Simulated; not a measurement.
Start of a relaxation of GaAs0.5P0.5 (zinc blende type, (001) cell of 16 atoms) strained to GaP (held in plane at the lattice of GaP; the alloy is one fixed pattern in a 16-atom cell, repeated, and so ordered):

```yaml
crystal:
  lattice:
    - [7.78778, 0.00000, 0.00000]
    - [0.00000, 7.78778, 0.00000]
    - [0.00000, 0.00000, 5.70872]
  atoms:
    - { symbol: Ga, position: [0.00000, 0.00000, 0.00000] }
    - { symbol: Ga, position: [0.00000, 0.50000, 0.00000] }
    - { symbol: Ga, position: [0.50000, 0.00000, 0.00000] }
    - { symbol: Ga, position: [0.50000, 0.50000, 0.00000] }
    - { symbol: P, position: [0.25000, 0.00000, 0.25000] }
    - { symbol: P, position: [0.25000, 0.50000, 0.25000] }
    - { symbol: As, position: [0.75000, 0.00000, 0.25000] }
    - { symbol: P, position: [0.75000, 0.50000, 0.25000] }
    - { symbol: Ga, position: [0.25000, 0.25000, 0.50000] }
    - { symbol: Ga, position: [0.25000, 0.75000, 0.50000] }
    - { symbol: Ga, position: [0.75000, 0.25000, 0.50000] }
    - { symbol: Ga, position: [0.75000, 0.75000, 0.50000] }
    - { symbol: As, position: [0.00000, 0.25000, 0.75000] }
    - { symbol: P, position: [0.00000, 0.75000, 0.75000] }
    - { symbol: As, position: [0.50000, 0.25000, 0.75000] }
    - { symbol: As, position: [0.50000, 0.75000, 0.75000] }
```

Method: PBE (plane waves to 420 eV, PAW). Spin–orbit coupling is left out. Its k-point mesh 4×4×6, Fermi–Dirac width 0.01 eV.

Held fixed: cell quantities a, b, angles; free forces relaxed under 0.015 eV/Å.

Q: What does it relax into, and how much energy is released?

A: The energy falls by 0.180 eV, and the end has space group C2, which the start had and the run cannot lower.

```yaml
crystal:
  lattice:
    - [7.78778, 0.00000, 0.00000]
    - [0.00000, 7.78778, 0.00000]
    - [0.00000, 0.00000, 5.71849]
  atoms:
    - { symbol: Ga, position: [0.00566, 0.99399, 0.99580] }
    - { symbol: Ga, position: [0.00121, 0.50569, 0.00460] }
    - { symbol: Ga, position: [0.49399, 0.99878, 0.00456] }
    - { symbol: Ga, position: [0.49902, 0.50143, 0.01335] }
    - { symbol: P, position: [0.24768, 0.99782, 0.25003] }
    - { symbol: P, position: [0.24799, 0.50201, 0.25000] }
    - { symbol: As, position: [0.75194, 0.99806, 0.25000] }
    - { symbol: P, position: [0.75218, 0.50232, 0.24997] }
    - { symbol: Ga, position: [0.24857, 0.25098, 0.48665] }
    - { symbol: Ga, position: [0.24431, 0.74879, 0.49540] }
    - { symbol: Ga, position: [0.75122, 0.25601, 0.49544] }
    - { symbol: Ga, position: [0.75601, 0.74434, 0.50420] }
    - { symbol: As, position: [0.00206, 0.25191, 0.75057] }
    - { symbol: P, position: [0.00226, 0.74774, 0.75000] }
    - { symbol: As, position: [0.49780, 0.25220, 0.75000] }
    - { symbol: As, position: [0.49809, 0.74794, 0.74943] }
```
